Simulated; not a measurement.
Consider the formation energy of V_Au in Au (fcc, Fm-3m). Reaction: 31 Au (fcc) → cell A.

Cell A: a supercell of 32 sites of Au (fcc, Fm-3m) with one empty Au site amid 12 Au; spin state with PBE: run without spin, k-point mesh 5×5×5.
```
Au
1.0
    8.31619     0.00000     0.00000
    0.00000     8.31619     0.00000
    0.00000     0.00000     8.31619
Au
31
Direct
  0.00000   0.99553   0.99553
  0.00000   0.25000   0.25000
  0.24911   0.99911   0.25000
  0.24911   0.25000   0.99911
  0.00000   0.99553   0.50447
  0.00000   0.25000   0.75000
  0.24553   0.99553   0.75000
  0.24911   0.25000   0.50089
  0.00000   0.50447   0.99553
  0.00000   0.75000   0.25000
  0.24911   0.50089   0.25000
  0.24553   0.75000   0.99553
  0.00000   0.50447   0.50447
  0.24553   0.50447   0.75000
  0.24553   0.75000   0.50447
  0.50000   0.99911   0.99911
  0.50000   0.25000   0.25000
  0.75089   0.99911   0.25000
  0.75089   0.25000   0.99911
  0.50000   0.99911   0.50089
  0.50000   0.25000   0.75000
  0.75447   0.99553   0.75000
  0.75089   0.25000   0.50089
  0.50000   0.50089   0.99911
  0.50000   0.75000   0.25000
  0.75089   0.50089   0.25000
  0.75447   0.75000   0.99553
  0.50000   0.50089   0.50089
  0.50000   0.75000   0.75000
  0.75447   0.50447   0.75000
  0.75447   0.75000   0.50447
```

Reference: Au (fcc, Fm-3m), 32 atoms in the cell, the relaxed perfect crystal repeated, atoms not moved again, k-point mesh 5×5×5 on the run's own vectors.

Computed with an electronic-structure code (plane waves, PAW), the program's default PAW set, cutoff 420 eV, 500 eV for r2SCAN. The structures are at rest with PBE, within the held lattices; other levels are single points on them. Neutral cells; Fermi-Dirac smearing of at most 0.10 eV in the solids, energies taken to zero width. The lattices are those relaxed with PBE, so at other levels the solids can be strained, which adds to the spread. Larger cells are relaxed from a start prepared with the learned potential CHGNet, on a coarser mesh till forces fall under 0.03 eV/Å, which some starts already meet. A dispersion term (D3(BJ), or D4 for r2SCAN) was computed beside these levels and is taken off wherever the name lacks it. Nuclei at rest; no vibrational terms. Cells are local rest points, mostly with their start's symmetry. Spin-orbit coupling is left out. No correction for cell size. Mesh and cell size may move defect energies by 0.1 eV or more. Cell A has symmetry Pm-3m within 0.02 Å and got no random move, so less symmetric positions, which may lie lower, weren't tried.

Question: What value does PBE give?

Answer: 0.46 eV, for 31 Au (fcc) → cell A.

Question: List the value at the remaining levels and say how far they part.

Answer: 
```tsv
Level	value (eV)	less PBE
PBE+D3(BJ)	1.09	0.63
r2SCAN+D4	0.85	0.39
```

The levels shown span 0.63 eV, from PBE (0.46) to PBE+D3(BJ) (1.09).

The program is a quantum-chemistry and plane-wave code.
